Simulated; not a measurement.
Base system: W in the bcc (W type) structure (space group Im-3m, No. 229; a = 3.1838 Å; relaxed with 0.1 eV smearing). Axes: x, y, z lie along the cube axes.

Calculations: PBE, no spin-orbit coupling.

Before the change:

| Quantity | Result |
|---|---|
| Volume per atom | 16.14 Å³ |

It is then changed as follows: biaxial strain −1.25 %, plane normal [111], relaxed out of plane (Cartesian); in-plane vectors clamped, the third vector and the atoms free.

Estimate the effect on the energy relative to the base and volume per atom.

The energy rises by 8.4 meV/atom; the volume per atom shrinks by 0.223 Å³ to 15.91 Å³.

No phonon test of stability was made. All final runs are without spin polarisation.
